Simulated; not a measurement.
Starting structure for OH on the 1x1 (101) surface of tetragonal HfO2 (a metastable polymorph) (cut with top plane O), one in a 1x1 cell, started at the site 'over O at depth 1.5 Å'.

Host crystal: tetragonal HfO2, with a band gap (PBE, scalar-relativistic without spin-orbit coupling).

```
CELL_PARAMETERS angstrom
      3.60437     0.00000     0.00000
      0.00000     6.37980     0.00000
      0.00000     0.00000    27.00000
ATOMIC_POSITIONS crystal
  O  0.50000 0.49823 0.35994
  O  0.00000 0.06249 0.36635
  Hf 0.00000 0.67743 0.39515
  Hf 0.50000 0.20103 0.38953
  O  0.50000 0.82681 0.41413
  O  0.00000 0.39012 0.42622
  O  0.50000 0.16626 0.46739
  O  0.00000 0.72762 0.47620
  Hf 0.00000 0.35300 0.50309
  Hf 0.50000 0.87026 0.49690
  O  0.50000 0.49563 0.52380
  O  0.00000 0.05699 0.53261
  O  0.50000 0.83313 0.57378
  O  0.00000 0.39644 0.58587
  Hf 0.00000 0.02223 0.61047
  Hf 0.50000 0.54583 0.60485
  O  0.50000 0.16076 0.63365
  O  0.00000 0.72503 0.64006
  O  0.00000 0.39644 0.66895
  H  0.15259 0.39644 0.69858
```

Level of theory: PBE (plane waves to 420 eV, PAW).

Set-up: 20 atoms, 7.6 Å thick at the start under the adsorbate (thin: gaps and levels are the slab's own); mesh 6x3x1; 0.01 eV smearing; dipole correction on; 8 atoms held, the rest relaxed; no symmetry held; spin-polarised, no spin-orbit, no U, no dispersion correction. Held atoms (counted from 1): 1, 2, 3, 4, 5, 6, 7, 8.

Question: Which atoms move most when this structure relaxes, how far, and what energy is gained?

Answer: the energy falls by 1.60 eV. The run ends with a moment of 1.0 μB a cell. At the end it is bonded to Hf. In PBE it is, or lies within 0.03 eV of, the lowest of the starts that converged. Moves over a fifth of the largest (Å, atoms counted from 1):

```tsv
atom	Δx	Δy	Δz
H20	0.88	1.62	0.13
O19	1.07	0.92	0.35
O18	-0.36	0.30	0.11
```

Path of the relaxation:

```
step  E − E_final (eV)  largest force component (eV/Å)
----  ----------------  ------------------------------
1                1.596                           2.205
3                0.919                           0.993
5                0.565                           0.899
7                0.280                           0.279
10               0.054                           0.556
12               0.010                           0.441
14               0.001                           0.041
16               0.000                           0.014
```
